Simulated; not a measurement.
Unnamed-code run on SiO2 (C2/c, 12 atoms in the cell): self-consistent single point.

Level of theory: HSE06, default PAW files made with PBE (plane waves; the unnamed code).

```
SiO2
1.0
    4.48968    -2.45695     0.00000
    4.48968     2.45695     0.00000
   -3.38518     0.00000     8.11034
Si O
4 8
Direct
  0.04966   0.32572   0.81317
  0.95034   0.67428   0.18683
  0.67428   0.95034   0.68683
  0.32572   0.04966   0.31317
  0.42070   0.17090   0.80877
  0.57930   0.82910   0.19123
  0.82910   0.57930   0.69123
  0.17090   0.42070   0.30877
  0.04505   0.95495   0.25000
  0.95495   0.04505   0.75000
  0.00000   0.50000   0.00000
  0.50000   0.00000   0.50000
```

Reference input (self-consistent single point, DFT, HSE06, plane waves, default PAW files made with PBE): basis.ecutwfc = 420 eV; kpoints.mp_grid.grid = 3 3 2; hamiltonian.xc = hse06; hamiltonian.pseudopotentials = {kind: paw} (the program's default PAW files); scf.occupations.method = fermi_dirac; scf.occupations.width = 0.05 eV. This run's input differs from it in these lines:

Unnamed-code input:
```diff
@@ -21,3 +21,3 @@
 kpoints:
-  mp_grid: { grid: [3, 3, 2] }
+  mp_grid: { grid: [4, 4, 2], shift: [0.5, 0.5, 0.5] }
 hamiltonian:
```

The program printed (abridged):

```
   [... inner SCF lines left out ...]
SCF 1 stopped early in 2 iterations: F = -7096.344063 eV  dr2 = 4.40e-4
Functional: x = pbe(κ = 0.804, μ = 0.2195149727645171) + 0.25 (exact − pbe) at short range (hse, ω = 0.20786987370883472 Å⁻¹), c = pbe(β = 0.06672455060314922); HSE06 as pw.x's `hse` composes it (authors' and Libxc's form: `xc: wpbeh`)
Exchange kernel: α = 0.2500, screened, ω = 0.2079 Å⁻¹, Wigner–Seitz truncation, v(0) = 1043.4620 eV·Å³, q-mesh 4×4×2, nearest image of the exchange supercell L = 17.58 Å, pair-density grid 24×24×40, without the augmentation charges, whose exchange [...]
SCF 2 stopped early in 6 iterations: F = -7097.678068 eV  dr2 = 5.93e-6
hybrid outer 1: dexx = +2.224e-2 eV, tail = 4.17e-5 eV
Exchange kernel: α = 0.2500, screened, ω = 0.2079 Å⁻¹, Wigner–Seitz truncation, v(0) = 1043.4620 eV·Å³, q-mesh 4×4×2, nearest image of the exchange supercell L = 17.58 Å, pair-density grid 24×24×40, without the augmentation charges, whose exchange [...]
SCF 3 converged in 4 iterations: F = -7097.678213 eV  dr2 = 6.04e-9
hybrid outer 2: dexx = +5.699e-7 eV, tail = 2.11e-8 eV, Δε = 1.48e-3 eV (about 4.06e-5 eV left of the loop's levels), ΔF = 4.43e-3 eV/Å (tail 3.91e-4)
hybrid SCF converged: 2 outer / 10 inner (+2 warm-up), last move |dexx| = 5.70e-7 eV, tail = 2.11e-8 eV
Stability not checked (fock_operator)
Free energy (F): -7097.678213 eV
Frozen-core exchange: fock
Internal energy: -7097.678213 eV  (E = F + TS)
E sigma→0 (E₀):  -7097.678213 eV
Fermi energy:    3.540051 eV
--- Forces (eV/Å), atoms counted from 1 ---
  atom   1  Si     0.00796304     0.02734964     0.00298543
  atom   2  Si    -0.00796304    -0.02734964    -0.00298543
  atom   3  Si    -0.00796304     0.02734964    -0.00298543
  atom   4  Si     0.00796304    -0.02734964     0.00298543
   [... lines left out ...]
  atom  12  O     -0.00000000     0.00000000     0.00000000
--- Stress (GPa, compression-positive) ---
       -3.918044       0.000000      -0.040172
        0.000000      -3.902742       0.000000
       -0.040169       0.000000      -3.837688
  P = ⅓ Tr σ = -3.8862 GPa (-38.862 kbar)
  The stress holds the Pulay correction. Without it, at fixed plane waves, as pw.x and ABINIT print it: P = -4.2575 GPa
```

The run converged, with 12 iterations in all over 3 SCF loops. Against the reference run the free energy stays essentially unchanged (within 1 meV/atom), the pressure stays at -3.89 GPa, the largest force stays at 0.323 eV/Å and the gap on the mesh goes from 7.455 to 7.805 eV.

The starting cell comes from a database of computed structures (which also holds hypothetical and non-ambient phases and stackings), without a prior relaxation at this level. Its lattice was rescaled by a random factor within 2.5 % of one. The unnamed code's pressure includes its estimate of the finite-basis (Pulay) stress. Another mesh or the band path of this cell gives a smaller gap, so this value is not converged in the mesh.

Cost on one core of a shared machine: roughly 2 min.
